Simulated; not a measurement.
The parent structure is YN in the rock salt structure (space group Fm-3m, No. 225; a = 4.9058 Å). Axes: x, y, z lie along the cube axes.

Method: Kohn–Sham DFT with the PBE functional, run with PAW and 420 eV plane waves, no spin-orbit coupling.

It is then changed as follows: the cell is compressed by 2.00 % along z with no lateral relaxation, atoms relaxed at fixed cell.

Predict the stress tensor and what it implies for the stiffness.

Stress of the strained cell less that of the base (GPa, compression positive):
```
   1.71    0.00    0.00
   0.00    1.71    0.00
   0.00    0.00    7.11
```

Then −Δσ_ii/ε with ε = -0.0200 gives secant stiffness values (nonlinear terms included at this strain): C33 ≈ 355 GPa, C13 ≈ 86 GPa and C23 ≈ 86 GPa.

As a check, the harmonic strain energy −½ V₀ Δσ:ε is 6.5 meV/atom; the computed energy rise is 6.3 meV/atom.

Whether these cells are dynamically stable was not tested.
